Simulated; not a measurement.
# Effect of x(Si) = 0.25, 8 atoms, Pmma on Ge

Start from Ge in the diamond structure (space group Fd-3m, No. 227; a = 5.676 Å).

The other end (x = 1) is Si in the diamond structure (space group Fd-3m, No. 227): 20.05 Å³/atom, gap 0.47 eV.

Modification: a fraction x = 0.25 of the Ge sites is given to Si, ordered in a cell of 8 atoms (starting symmetry Pmma) and fully relaxed.

Calculations: PBEsol, scalar-relativistic without spin-orbit coupling, earlier PAW set. k-mesh 8×8×3 (Γ-centred); smearing 0.05 eV (Fermi–Dirac), for the changed cell.

```csv
quantity,base,changed,shift
density,5.28 g/cm³,4.63 g/cm³,-0.642 g/cm³
shortest interatomic distance,2.458 Å,2.378 Å,-0.080 Å
band gap,zero,0.19 eV,–
"gap character (in this cell's own zone, which can be folded)",–,"indirect, Γ → Y",–
electron mass (principal values),–,"0.068, 0.100, 0.20 mₑ (at Y)",–
"valence-band top at Γ (three highest levels, from the VBM)",–,"0.00, -0.03, -0.08 eV",–
mixing energy (to 0.01 eV only: unlike meshes or grids),–,+0.01 eV/atom,–
```

Final structure:

```xyz
8
Lattice="3.9649 0.0000 0.0000 0.0000 3.9674 0.0000 0.0000 0.0000 11.2070" Properties=species:S:1:pos:R:3 pbc="T T T"
Ge     2.9737     0.0000     9.0652
Ge     0.9912     1.9837     0.7146
Ge     2.9737     0.0000     3.5756
Si     0.9912     1.9837     6.2601
Ge     2.9737     1.9837    10.4924
Ge     0.9912     0.0000     2.1419
Si     2.9737     1.9837     4.9470
Ge     0.9912     0.0000     7.6315
```

Each cell is one ordered arrangement of few atoms, which overstates ordering effects compared with a random alloy. Masses are band curvatures over ±0.01 Å⁻¹ around the edge. Whether these cells are dynamically stable was not tested. A zero or small gap of SiGe3 and Ge can be the functional's error rather than a property of the material. k-point labels follow each cell's own Brillouin zone.
